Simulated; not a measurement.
CsSnBr3: response to strain

Consider CsSnBr$_{3}$ in the cubic perovskite structure (space group Pm-3m, No. 221).

```xyz
5
Lattice="5.7645 0.0000 0.0000 0.0000 5.7645 0.0000 0.0000 0.0000 5.7645" Properties=species:S:1:pos:R:3 pbc="T T T"
Cs     0.0000     0.0000     0.0000
Sn     2.8822     2.8822     2.8822
Br     0.0000     2.8822     2.8822
Br     2.8822     2.8822     0.0000
Br     2.8822     0.0000     2.8822
```

Cartesian axes are those of the cell as printed.

Strains are applied to the cell and any free atomic positions relax; under biaxial strain the out-of-plane vector relaxes too; under stress the whole cell relaxes.

All numbers come from PBEsol (PAW, no SOC), earlier PAW set.

Notes on the quantities. energy relative to the base: free energy F; pressure: mean of the normal stresses, compression positive.

```json
[
 {"case": "base", "energy relative to the base": "0 meV/atom", "space group": "Pm-3m (No. 221)", "pressure": "0.0 GPa", "volume per atom": "38.31 Å³", "band gap": "0.22 eV"},
 {"case": "biaxial strain −3.18 %, plane normal [110], relaxed out of plane", "energy relative to the base": "+9.4 meV/atom", "space group": "Cmmm (No. 65)", "pressure": "0.9 GPa", "volume per atom": "36.98 Å³", "band gap": "zero"},
 {"case": "biaxial strain +1.87 %, plane normal [110], relaxed out of plane", "energy relative to the base": "+2.8 meV/atom", "space group": "Cmmm (No. 65)", "pressure": "-0.41 GPa", "volume per atom": "39.08 Å³", "band gap": "0.25 eV"},
 {"case": "isotropic strain −4.54 %", "energy relative to the base": "+58 meV/atom", "space group": "Pm-3m (No. 221)", "pressure": "4.3 GPa", "volume per atom": "33.32 Å³", "band gap": "zero"},
 {"case": "uniaxial strain ε_xx = −1.06 %", "energy relative to the base": "+0.7 meV/atom", "space group": "P4/mmm (No. 123)", "pressure": "0.24 GPa", "volume per atom": "37.90 Å³", "band gap": "0.13 eV"},
 {"case": "uniaxial strain ε_xx = +3.76 %", "energy relative to the base": "+7.7 meV/atom", "space group": "P4/mmm (No. 123)", "pressure": "-0.69 GPa", "volume per atom": "39.75 Å³", "band gap": "0.25 eV"},
 {"case": "uniaxial stress, 2 GPa compression along x", "energy relative to the base": "+7.5 meV/atom", "space group": "P4/mmm (No. 123)", "pressure": "–", "volume per atom": "37.33 Å³", "band gap": "zero"},
 {"case": "tensor shear ε_yz = +3.89 %", "energy relative to the base": "+3.6 meV/atom", "space group": "Cmmm (No. 65)", "pressure": "0.02 GPa", "volume per atom": "38.25 Å³", "band gap": "0.11 eV"},
 {"case": "tensor shear ε_xz = +1.52 %", "energy relative to the base": "+0.5 meV/atom", "space group": "Cmmm (No. 65)", "pressure": "0.00 GPa", "volume per atom": "38.30 Å³", "band gap": "0.17 eV"}
]
```

A case with no gap was solved on a k-mesh chosen for an insulator, which is coarse for it. Stability under load was not tested beyond the relaxation. The final runs are not spin-polarised. Many cubic perovskites are stable only at high temperature; tilts and polar distortions were not tested. Gaps under 0.05 eV, about the width of the smearing, are given as zero. A zero or small gap of CsSnBr3 can be the functional's error rather than a property of the material.
